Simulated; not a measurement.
Input:

```
CELL_PARAMETERS angstrom
      3.41038     0.00000     0.00000
     -1.70519     2.95347     0.00000
      0.00000     0.00000     5.74183
ATOMIC_POSITIONS crystal
  Ti 0.00000 0.00000 0.00000
  S  0.33333 0.66667 0.24494
  S  0.66667 0.33333 0.75506
```

No spin polarisation.

All numbers come from r2SCAN+rVV10, no spin-orbit coupling, earlier PAW set. k-mesh 16×16×8 (Γ-centred); smearing 0.05 eV (Fermi–Dirac).

Task: Predict the band gap and valence-band top at Γ.

Result: 
* **Band gap**: 0.13 eV
* **Valence-band top at Γ (three highest levels, from the VBM)**: 0.00, 0.00, -0.15 eV

Stability against distortions was not tested. All final runs are without spin polarisation. The cell was made from SnS2 by this change: Sn → Ti. A zero or small gap of TiS2 can be the functional's error rather than a property of the material.
